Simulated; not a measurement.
Where the default PAW files enter, the runs use the earlier of the program's two default sets.

Crystal: MgS (F-43m, zinc blende, not sure to be the ambient phase, 2 atoms a cell, 22.7 Å³ an atom); both levels run on this one cell.

Complex bands along the normal of (111) by the program (plane waves, PAW, no spin-orbit coupling). r2SCAN gives a gap of 4.13 eV and a slowest mid-gap decay of 0.264 1/Å.

Q: What does PBE give on the same cell, and what does that do to the current through 2 nm?

A: Gap 3.45 eV, κ = 0.236 1/Å. The mid-gap transmission through 2 nm changes by exp(2 × 20 × (0.264 − 0.236)) = a factor of 3.1 against r2SCAN.

The program is an electronic-structure code.
